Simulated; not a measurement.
Structure of amorphous Hf$_{18}$O$_{39}$Al$_{2}$ (periodic cell): The frame is taken from the quench, at a set temperature of 300 K (mean kinetic temperature of the stretch 373 K), run with the CHGNet potential and a short-range wall. O atoms were pushed apart under 1.9 Å during the dynamics, to hinder bonds among them. The volume is set by the preparation, not predicted. It is a model cell: composition and starting density were chosen by hand, and all elements were melted together. The stretch lasted under a few ps.

```
CELL_PARAMETERS angstrom
      9.10442     0.00000     0.00000
      0.00000     9.10442     0.00000
      0.00000     0.00000     9.10442
ATOMIC_POSITIONS crystal
  Hf 0.72958 0.65885 0.92396
  Hf 0.00660 0.31403 0.42959
  Hf 0.99183 0.91787 0.42657
  Hf 0.00407 0.03147 0.09264
  Hf 0.58976 0.00593 0.87982
  Hf 0.84728 0.32796 0.80246
  Hf 0.05233 0.59738 0.66340
  Hf 0.69069 0.49413 0.50802
  Hf 0.15202 0.36864 0.03154
  Hf 0.51146 0.37031 0.95810
  Hf 0.33882 0.29297 0.63732
  Hf 0.31282 0.02100 0.27217
  Hf 0.32964 0.71918 0.98272
  Hf 0.00280 0.63428 0.23959
  Hf 0.67885 0.83913 0.24752
  Hf 0.26260 0.90681 0.68621
  Hf 0.37310 0.69461 0.41839
  Hf 0.64180 0.12256 0.50716
  O  0.15801 0.60937 0.07157
  O  0.85341 0.75436 0.37317
  O  0.12372 0.64880 0.43622
  O  0.22276 0.11301 0.09963
  O  0.55724 0.35298 0.70561
  O  0.82373 0.00827 0.54326
  O  0.71810 0.83695 0.77635
  O  0.80706 0.56196 0.70169
  O  0.63742 0.85430 0.03029
  O  0.60288 0.64724 0.37517
  O  0.82451 0.29529 0.57096
  O  0.02327 0.84650 0.63765
  O  0.38793 0.41574 0.14107
  O  0.54783 0.98780 0.35241
  O  0.51161 0.60506 0.93503
  O  0.37900 0.90316 0.88604
  O  0.82728 0.00778 0.23230
  O  0.10121 0.85463 0.22219
  O  0.81657 0.65718 0.11556
  O  0.04973 0.11654 0.34703
  O  0.08428 0.40402 0.23736
  O  0.20945 0.68771 0.78434
  O  0.38744 0.79379 0.20520
  O  0.38093 0.47478 0.46917
  O  0.03249 0.45103 0.83681
  O  0.61202 0.32489 0.38474
  O  0.72777 0.43434 0.95219
  O  0.96884 0.23292 0.00894
  O  0.97084 0.93730 0.91270
  O  0.77070 0.11237 0.81199
  O  0.55422 0.16804 0.02637
  O  0.35404 0.20560 0.40136
  O  0.42237 0.77817 0.59870
  O  0.88316 0.49698 0.39736
  O  0.31199 0.37332 0.85387
  O  0.21255 0.12031 0.68770
  O  0.24121 0.91971 0.45591
  O  0.50317 0.06380 0.67156
  O  0.14221 0.38766 0.57835
  Al 0.87010 0.94111 0.73485
  Al 0.43152 0.36348 0.32504
```

Method: PBE, scalar-relativistic without spin-orbit coupling (plane waves to 420 eV, PAW). Sampling: the zone centre alone; Fermi-Dirac width 0.02 eV; no spin polarisation.

Problem. What static pressure (without the ions' kinetic part) does the frame have on this sampling and cutoff?

Solution. 21.7 kbar

Problem. What forces act on the atoms?

Solution. 
```json
[
 {"atom": "Hf1", "Fx": "-1.55", "Fy": "1.53", "Fz": "-1.68"},
 {"atom": "Hf2", "Fx": "0.41", "Fy": "-0.23", "Fz": "-1.07"},
 {"atom": "Hf3", "Fx": "1.02", "Fy": "-0.68", "Fz": "-1.56"},
 {"atom": "Hf4", "Fx": "-0.26", "Fy": "0.55", "Fz": "1.08"},
 {"atom": "Hf5", "Fx": "-0.93", "Fy": "0.27", "Fz": "0.03"},
 {"atom": "Hf6", "Fx": "-0.16", "Fy": "-0.71", "Fz": "1.42"},
 {"atom": "Hf7", "Fx": "0.32", "Fy": "0.32", "Fz": "-0.81"},
 {"atom": "Hf8", "Fx": "0.19", "Fy": "0.34", "Fz": "0.24"},
 {"atom": "Hf9", "Fx": "0.00", "Fy": "-0.40", "Fz": "-0.97"},
 {"atom": "Hf10", "Fx": "-0.34", "Fy": "-0.46", "Fz": "-0.65"},
 {"atom": "Hf11", "Fx": "0.19", "Fy": "-0.58", "Fz": "0.95"},
 {"atom": "Hf12", "Fx": "0.26", "Fy": "-1.06", "Fz": "1.10"},
 {"atom": "Hf13", "Fx": "0.40", "Fy": "-1.07", "Fz": "1.26"},
 {"atom": "Hf14", "Fx": "0.76", "Fy": "-0.52", "Fz": "0.65"},
 {"atom": "Hf15", "Fx": "0.74", "Fy": "-0.61", "Fz": "-0.22"},
 {"atom": "Hf16", "Fx": "0.37", "Fy": "0.39", "Fz": "-0.24"},
 {"atom": "Hf17", "Fx": "-1.05", "Fy": "-0.15", "Fz": "-0.79"},
 {"atom": "Hf18", "Fx": "-0.82", "Fy": "0.40", "Fz": "0.54"},
 {"atom": "O19", "Fx": "-0.28", "Fy": "-0.88", "Fz": "-0.60"},
 {"atom": "O20", "Fx": "0.31", "Fy": "1.47", "Fz": "-0.11"},
 {"atom": "O21", "Fx": "1.04", "Fy": "0.34", "Fz": "1.13"},
 {"atom": "O22", "Fx": "-0.25", "Fy": "0.98", "Fz": "-0.40"},
 {"atom": "O23", "Fx": "0.47", "Fy": "0.23", "Fz": "-0.56"},
 {"atom": "O24", "Fx": "-0.55", "Fy": "0.15", "Fz": "0.67"},
 {"atom": "O25", "Fx": "-0.23", "Fy": "-1.20", "Fz": "-0.20"},
 {"atom": "O26", "Fx": "1.08", "Fy": "0.08", "Fz": "0.03"},
 {"atom": "O27", "Fx": "0.04", "Fy": "-0.81", "Fz": "1.22"},
 {"atom": "O28", "Fx": "-1.25", "Fy": "0.44", "Fz": "-0.05"},
 {"atom": "O29", "Fx": "0.13", "Fy": "-0.59", "Fz": "0.42"},
 {"atom": "O30", "Fx": "0.15", "Fy": "-0.68", "Fz": "1.34"},
 {"atom": "O31", "Fx": "0.04", "Fy": "-0.52", "Fz": "0.69"},
 {"atom": "O32", "Fx": "-0.11", "Fy": "0.44", "Fz": "0.29"},
 {"atom": "O33", "Fx": "-0.29", "Fy": "0.45", "Fz": "0.09"},
 {"atom": "O34", "Fx": "-0.61", "Fy": "0.93", "Fz": "-0.33"},
 {"atom": "O35", "Fx": "-0.32", "Fy": "-0.93", "Fz": "-0.17"},
 {"atom": "O36", "Fx": "-0.96", "Fy": "0.52", "Fz": "-0.63"},
 {"atom": "O37", "Fx": "0.94", "Fy": "0.27", "Fz": "0.74"},
 {"atom": "O38", "Fx": "0.64", "Fy": "0.86", "Fz": "0.15"},
 {"atom": "O39", "Fx": "-0.38", "Fy": "0.15", "Fz": "0.47"},
 {"atom": "O40", "Fx": "-0.19", "Fy": "0.34", "Fz": "-0.10"},
 {"atom": "O41", "Fx": "0.20", "Fy": "0.53", "Fz": "-0.22"},
 {"atom": "O42", "Fx": "0.32", "Fy": "1.16", "Fz": "0.78"},
 {"atom": "O43", "Fx": "-0.33", "Fy": "-0.15", "Fz": "0.34"},
 {"atom": "O44", "Fx": "0.80", "Fy": "-0.95", "Fz": "-0.09"},
 {"atom": "O45", "Fx": "0.26", "Fy": "-0.97", "Fz": "-0.24"},
 {"atom": "O46", "Fx": "0.25", "Fy": "1.52", "Fz": "-1.07"},
 {"atom": "O47", "Fx": "0.10", "Fy": "-1.32", "Fz": "-1.63"},
 {"atom": "O48", "Fx": "1.26", "Fy": "1.02", "Fz": "-0.94"},
 {"atom": "O49", "Fx": "-0.37", "Fy": "-0.05", "Fz": "-0.64"},
 {"atom": "O50", "Fx": "-0.29", "Fy": "-0.76", "Fz": "0.14"},
 {"atom": "O51", "Fx": "0.48", "Fy": "-0.27", "Fz": "0.87"},
 {"atom": "O52", "Fx": "-0.73", "Fy": "-0.58", "Fz": "0.16"},
 {"atom": "O53", "Fx": "-0.19", "Fy": "-0.69", "Fz": "0.37"},
 {"atom": "O54", "Fx": "-0.10", "Fy": "0.06", "Fz": "0.03"},
 {"atom": "O55", "Fx": "-0.24", "Fy": "-0.14", "Fz": "-0.11"},
 {"atom": "O56", "Fx": "-0.11", "Fy": "0.58", "Fz": "-1.19"},
 {"atom": "O57", "Fx": "-1.02", "Fy": "0.99", "Fz": "0.63"},
 {"atom": "Al58", "Fx": "0.84", "Fy": "0.94", "Fz": "0.93"},
 {"atom": "Al59", "Fx": "-0.13", "Fy": "-0.27", "Fz": "-1.48"}
]
```
(forces in eV/Å)
